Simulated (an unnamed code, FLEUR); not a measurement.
A FLEUR input for a self-consistent single point of TaNbAl₆ (P4/mmm, 8 atoms in the cell) (DFT, LDA (Perdew-Zunger), all-electron FLAPW (FLEUR), scalar-relativistic valence):

Input of the input generator:

```
TaNbAl6
&input film=f /
1.0000000000 0.0000000000 0.0000000000
0.0000000000 1.0000000000 0.0000000000
0.0000000000 0.0000000000 2.2264345219
7.3888877288
1.0 1.0 1.0

8
73 0.5000000000 0.5000000000 0.5000000000
13 0.5000000000 0.5000000000 0.0000000000
13 0.0000000000 0.0000000000 0.5000000000
13 0.0000000000 0.5000000000 0.2511000000
13 0.0000000000 0.5000000000 0.7489000000
13 0.5000000000 0.0000000000 0.2511000000
13 0.5000000000 0.0000000000 0.7489000000
41 0.0000000000 0.0000000000 0.0000000000

&comp jspins=1 /
&exco xctyp='pz' /
&kpt div1=7 div2=7 div3=3 /
&end /
```

```xml
<?xml version="1.0" encoding="UTF-8" standalone="no"?>
<fleurInput fleurInputVersion="0.39">
   <comment>
      TaNbAl6                                                                                             
   </comment>
   <calculationSetup>
      <cutoffs Kmax="4.3" Gmax="17.2" GmaxXC="17.2" numbands="0"/>
      <scfLoop itmax="100" minDistance="0.00001" maxIterBroyd="99" imix="Anderson" alpha="0.05" precondParam="0.0" spinf="2.0"/>
      <coreElectrons ctail="T" frcor="F" kcrel="0" coretail_lmax="0"/>
      <xcFunctional name="pz" relativisticCorrections="F"/>
      <magnetism jspins="1"/>
      <soc l_soc="F" theta="0.0" phi="0.0" spav="F"/>
      <expertModes spex="0" secvar="F"/>
      <geometryOptimization l_f="T" forcealpha="1.0" forcemix="BFGS" epsdisp="0.00001" epsforce="0.00001"/>
      <ldaU l_linMix="F" mixParam="0.05" spinf="1.0"/>
   </calculationSetup>
   <cell>
      <bzIntegration valenceElectrons="58.0" mode="hist" fermiSmearingEnergy="0.00183747">
         <kPointListSelection listName="default-1"/>
         <!-- k-points included here -->
         <xi:include xmlns:xi="http://www.w3.org/2001/XInclude" href="kpts.xml"> </xi:include>
      </bzIntegration>
      <!-- symmetry operations included here -->
      <xi:include xmlns:xi="http://www.w3.org/2001/XInclude" href="sym.xml"> </xi:include>
      <bulkLattice scale="1.0">
         <bravaisMatrix>
            <row-1>    7.3888877288000003     0.0000000000000000     0.0000000000000000</row-1>
            <row-2>    0.0000000000000000     7.3888877288000003     0.0000000000000000</row-2>
            <row-3>    0.0000000000000000     0.0000000000000000    16.4508747178436039</row-3>
         </bravaisMatrix>
      </bulkLattice>
   </cell>
   <atomSpecies>
      <species name="Tantalum (Ta)" element="Ta" atomicNumber="73">
         <mtSphere radius="2.63" gridPoints="925" logIncrement="0.014"/>
         <atomicCutoffs lmax="10" lnonsphr="8"/>
         <electronConfig flipSpins="F">
            <coreConfig>(1s1/2) (2s1/2) (2p1/2) (2p3/2) (3s1/2) (3p1/2) (3p3/2) (4s1/2) (3d3/2) (3d5/2) (4p1/2) (4p3/2) (4d3/2) (4d5/2)</coreConfig>
            <valenceConfig>(5s1/2) (5p1/2) (5p3/2) (6s1/2) (4f5/2) (4f7/2) (5d3/2) (5d5/2)</valenceConfig>
            <stateOccupation state="(5d3/2)" spinUp="0.6" spinDown="0.6"/>
            <stateOccupation state="(5d5/2)" spinUp="0.9" spinDown="0.9"/>
         </electronConfig>
         <energyParameters s="6" p="6" d="5" f="5"/>
         <lo type="SCLO" l="0" n="5" eDeriv="0"/>
         <lo type="SCLO" l="1" n="5" eDeriv="0"/>
         <lo type="SCLO" l="3" n="4" eDeriv="0"/>
      </species>
      <species name="Aluminum (Al)" element="Al" atomicNumber="13">
         <mtSphere radius="1.88" gridPoints="665" logIncrement="0.017"/>
         <atomicCutoffs lmax="8" lnonsphr="6"/>
         <electronConfig flipSpins="F">
            <coreConfig>(1s1/2) (2s1/2) (2p1/2) (2p3/2)</coreConfig>
            <valenceConfig>(3s1/2) (3p1/2) (3p3/2)</valenceConfig>
            <stateOccupation state="(3p1/2)" spinUp="0.1666666666667" spinDown="0.1666666666667"/>
            <stateOccupation state="(3p3/2)" spinUp="0.3333333333333" spinDown="0.3333333333333"/>
         </electronConfig>
         <energyParameters s="3" p="3" d="3" f="4"/>
      </species>
      <species name="Niobium (Nb)" element="Nb" atomicNumber="41">
         <mtSphere radius="2.63" gridPoints="925" logIncrement="0.014"/>
         <atomicCutoffs lmax="10" lnonsphr="8"/>
         <electronConfig flipSpins="F">
            <coreConfig>(1s1/2) (2s1/2) (2p1/2) (2p3/2) (3s1/2) (3p1/2) (3p3/2) (3d3/2) (3d5/2)</coreConfig>
            <valenceConfig>(4s1/2) (4p1/2) (4p3/2) (5s1/2) (4d3/2) (4d5/2)</valenceConfig>
            <stateOccupation state="(5s1/2)" spinUp="0.5" spinDown="0.5"/>
            <stateOccupation state="(4d3/2)" spinUp="0.8" spinDown="0.8"/>
            <stateOccupation state="(4d5/2)" spinUp="1.2" spinDown="1.2"/>
         </electronConfig>
         <energyParameters s="5" p="5" d="4" f="4"/>
         <lo type="SCLO" l="0" n="4" eDeriv="0"/>
         <lo type="SCLO" l="1" n="4" eDeriv="0"/>
      </species>
   </atomSpecies>
   <atomGroups>
      <atomGroup species="Tantalum (Ta)">
         <relPos label="                   1">1.000/2.000 1.000/2.000 1.000/2.000</relPos>
         <force calculate="T" relaxXYZ="TTT"/>
      </atomGroup>
      <atomGroup species="Aluminum (Al)">
         <relPos label="                   2">1.000/2.000 1.000/2.000 .0000000000</relPos>
         <force calculate="T" relaxXYZ="TTT"/>
      </atomGroup>
      <atomGroup species="Aluminum (Al)">
         <relPos label="                   3">.0000000000 .0000000000 1.000/2.000</relPos>
         <force calculate="T" relaxXYZ="TTT"/>
      </atomGroup>
      <atomGroup species="Aluminum (Al)">
         <relPos label="                   4">.0000000000 1.000/2.000 .2511000000</relPos>
         <relPos label="                   5">.0000000000 1.000/2.000 -.2511000000</relPos>
         <relPos label="                   6">1.000/2.000 .0000000000 .2511000000</relPos>
         <relPos label="                   7">1.000/2.000 .0000000000 -.2511000000</relPos>
         <force calculate="T" relaxXYZ="TTT"/>
      </atomGroup>
      <atomGroup species="Niobium (Nb)">
         <relPos label="                   8">.0000000000 .0000000000 .0000000000</relPos>
         <force calculate="T" relaxXYZ="TTT"/>
      </atomGroup>
   </atomGroups>
   <output dos="F" band="F" slice="F">
      <checks vchk="F" cdinf="F"/>
      <bandDOS minEnergy="-.5*Htr" maxEnergy="0.5*Htr" sigma="0.015" storeEVData="T"/>
      <vacuumDOS vacdos="F" integ="F" star="F" nstars="0" locx1="0.0" locy1="0.0" locx2="0.0" locy2="0.0" nstm="0" tworkf="0.0"/>
      <unfoldingBand unfoldBand="F" supercellX="1" supercellY="1" supercellZ="1"/>
      <plotting iplot="0" polar="F">
         <plot TwoD="T" vec1="  1.0  0.0  0.0" vec2="  0.0  1.0  0.0" vec3="  0.0  0.0  1.0" zero="  0.0  0.0  0.0" file="plot"/>
      </plotting>
      <chargeDensitySlicing numkpt="0" minEigenval="0.0" maxEigenval="0.0" nnne="0" pallst="F"/>
      <specialOutput eonly="F"/>
      <magneticCircularDichroism mcd="F" energyLo="-10.0" energyUp="0.0"/>
   </output>
  <!-- We include the file relax.xml here to enable relaxations (see documentation) -->
  <xi:include xmlns:xi="http://www.w3.org/2001/XInclude" href="relax.xml"> <xi:fallback/> </xi:include>
</fleurInput>
```

Give the unnamed-code input for the same structure, mesh, smearing and functional.

This is the input that was run; spellings and numerical settings could be chosen otherwise.

Unnamed-code input:
```yaml
# TaNbAl6
crystal:
  lattice:
    - [3.910031, 0.000000, 0.000000]
    - [0.000000, 3.910031, 0.000000]
    - [0.000000, 0.000000, 8.705428]
  atoms:
    - { symbol: Ta, position: [0.500000, 0.500000, 0.500000] }
    - { symbol: Al, position: [0.500000, 0.500000, 0.000000] }
    - { symbol: Al, position: [0.000000, 0.000000, 0.500000] }
    - { symbol: Al, position: [0.000000, 0.500000, 0.251100] }
    - { symbol: Al, position: [0.000000, 0.500000, 0.748900] }
    - { symbol: Al, position: [0.500000, 0.000000, 0.251100] }
    - { symbol: Al, position: [0.500000, 0.000000, 0.748900] }
    - { symbol: Nb, position: [0.000000, 0.000000, 0.000000] }
kpoints:
  mp_grid:
    grid: [7, 7, 3]
hamiltonian:
  xc: lda
  pseudopotentials:
    paw: { folder: ./paw }
    kind: paw
scf:
  occupations:
    method: fermi_dirac
    width: 0.05
output:
  forces: true
  eigenvalues: true
  stress: true
```

Basis, cutoffs, solver keys and any potentials are the target program's own. This input uses DFT, LDA (PW92), plane waves, PAW files made with PBE. LDA parametrisations can differ slightly between programs. Both were run: largest force 0.004 eV/Å in FLEUR and 0.004 in the unnamed code.

On FLEUR: the starting cell comes from a database of computed structures (which also holds hypothetical and non-ambient phases and stackings), without a prior relaxation at this level. Its lattice was rescaled by a random factor within 2.5 % of one. Spin-orbit coupling is off. Spin polarisation is off. Values depend on the basis (sphere radii, cutoffs, local orbitals), which need not be converged.

On the unnamed code: the starting cell comes from a database of computed structures (which also holds hypothetical and non-ambient phases and stackings), without a prior relaxation at this level. Its lattice was rescaled by a random factor within 2.5 % of one. Spin-orbit coupling is off. Spin polarisation is off. With a pressure of about -10 GPa the cell is away from its equilibrium volume at this level.
